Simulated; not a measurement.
Converging the plane-wave cutoff: O₂ (C2/m, 2 atoms in the cell)

```xyz
2
Lattice="2.8657 -1.6707 0.0000 2.8657 1.6707 0.0000 -2.4065 0.0000 3.6653" Properties=species:S:1:pos:R:3 pbc="T T T"
O     -0.2285     0.0000     0.6202
O      3.5534     0.0000     3.0951
```

Method of the run: PBE (plane waves, PAW).

Base settings: basis.ecutwfc = 420 eV; kpoints.mp_grid.grid = 9 9 7; hamiltonian.xc = pbe; hamiltonian.pseudopotentials = {kind: paw} (the program's default PAW files); scf.occupations.method = fixed.

The second cell is the first with its lattice scaled by 0.98.

The mesh stays at the base's, so the ladder's end is converged at best in this setting alone.

The first pressure column holds the program's estimate of the finite-basis (Pulay) stress, which hides part of the cutoff error; the other is without it.

Only quantities that move along the ladder and can be compared are tabulated.

The count of work is k-points × plane waves × bands × iterations; it is no time. 

The starting cell comes from a database of computed structures (which also holds hypothetical and non-ambient phases and stackings), without a prior relaxation at this level. Its lattice was rescaled by up to half a per cent. One atom was moved a little off its site on purpose. In the base run, with a pressure of about -8 GPa the cell is away from its equilibrium volume at this level. In the base run, forces exceed 1 eV/Å.

Steps (basis.ecutwfc): 145 eV; 190 eV; 210 eV; 230 eV; 250 eV; 295 eV; 335 eV; 380 eV; 420 eV; 460 eV; 505 eV; 565 eV; 630 eV; 735 eV; 840 eV; 1010 eV.

Problem. What is the coarsest basis.ecutwfc that holds the pressure within 1 GPa of the last step, with all finer ones?

Solution. 250 eV, at 0.15 of the last step's count of work; the step before is off by 1.1 GPa.

Problem. What is the state of the free energy at the end of the ladder?

Solution. Still drifting one way, by 0.74 meV/atom over the last two steps, so the last step is no safe reference.

Problem. What is the coarsest basis.ecutwfc that holds the pressure without the Pulay estimate within 1 GPa of the last step, with all finer ones?

Solution. 420 eV, at 0.27 of the last step's count of work; the step before is off by 2.8 GPa.

```tsv
basis.ecutwfc	free energy less the last step's (meV/atom)	energy of the compressed cell less the first (meV/atom)	pressure (GPa)	pressure without the Pulay estimate (GPa)	largest difference of a force vector from the last step's (eV/Å)	count of work / last
145 eV	20700.52	-168.09	-38.19	-374.49	11.824	0.062
190 eV	8401.21	-78.58	-14.76	-227.81	3.472	0.11
210 eV	5297.16	-26.28	-6.41	-168.91	0.761	0.12
230 eV	3251.60	-45.79	-6.65	-121.07	0.586	0.12
250 eV	1947.96	-41.46	-6.92	-84.68	0.950	0.15
295 eV	556.03	-39.52	-7.00	-36.31	0.558	0.19
335 eV	161.07	-40.07	-7.43	-18.07	0.182	0.22
380 eV	35.29	-42.57	-7.75	-10.58	0.048	0.23
420 eV	8.93	-42.72	-7.73	-8.48	0.026	0.27
460 eV	3.19	-42.68	-7.73	-7.87	0.021	0.31
505 eV	2.24	-42.73	-7.73	-7.76	0.017	0.35
565 eV	1.78	-42.79	-7.74	-7.78	0.012	0.42
630 eV	1.17	-42.82	-7.75	-7.77	0.009	0.49
735 eV	0.74	-42.87	-7.75	-7.76	0.006	0.62
840 eV	0.41	-42.91	-7.76	-7.78	0.003	0.76
1010 eV	0.00	-42.95	-7.76	-7.77	0.000	1.0
```

The energy difference between the two cells stays within 1 meV/atom of the last step's from 380 eV on, the total only from 735 eV on: much of the error is common to both cells and cancels.

At the lowest cutoff the pressure without the Pulay estimate lies 367 GPa under the last step's, the usual sign of Pulay stress in an incomplete plane-wave basis.

Left out of this page: 1 run of the series failed or unconverged.

Keys are those of the program.
